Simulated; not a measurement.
Rock-salt CsCl (model structure), treated with r²SCAN (PAW).

Run with plane-wave cutoff 500 eV, 8×8×8 k mesh, gaussian smearing 0.02 eV, scalar-relativistic PAW data made under PBE.

Cell (relaxed at this level):

```
CsCl
1.0
    0.00000     3.50326     3.50326
    3.50326     0.00000     3.50326
    3.50326     3.50326     0.00000
Cs Cl
1 1
Direct
  0.00000   0.00000   0.00000
  0.50000   0.50000   0.50000
```

### Question
Predict the band gap.

### Answer

- band gap = 5.48 eV (on the SCF k mesh)

Note: the relaxation could raise the start's symmetry but not lower it, so the cell can be a saddle point.

Spin–orbit coupling is not included.

It cost roughly 22 core-seconds of CPU time.

A model structure was made by putting elements into a prototype or built by hand; it is no filed structure, need not be a known phase, and can be a saddle point held by its symmetry.
